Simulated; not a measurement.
Structures of equal composition on the (100) surface of rock-salt TiN: a layer of Co, one atom over each N; a layer of Co, one atom over each Ti. The slabs share one bottom face, and each structure is named by its start. These are constructed structures in small cells; real faces may alloy, dewet or reconstruct in larger ones, and not all known structures of the face are among them. Slabs of about 13 Å with all that they carry, Fermi-Dirac smearing of 0.1 eV. Bottom of the slabs: a bare face, its two planes held. Relaxed from the named starts with such symmetry as they have, on meshes of like density; energies extrapolated to zero smearing; no spin-orbit coupling, no U. Spin-polarised runs, if any, are marked in brackets, and their order is one that fits the cell; the others ran without spin.

Host crystal: rock-salt TiN, a metal or without a clear band gap (PBE).

Calculation: PBE (plane waves to 420 eV, PAW).

**Question.** Put the candidates in order of energy per 1x1 cell, lowest first, for PBE.

**Answer.** a layer of Co, one atom over each N (0.000 eV [spin, 1.4 μB a cell]), a layer of Co, one atom over each Ti (1.103 eV [spin, 0.8 μB a cell])
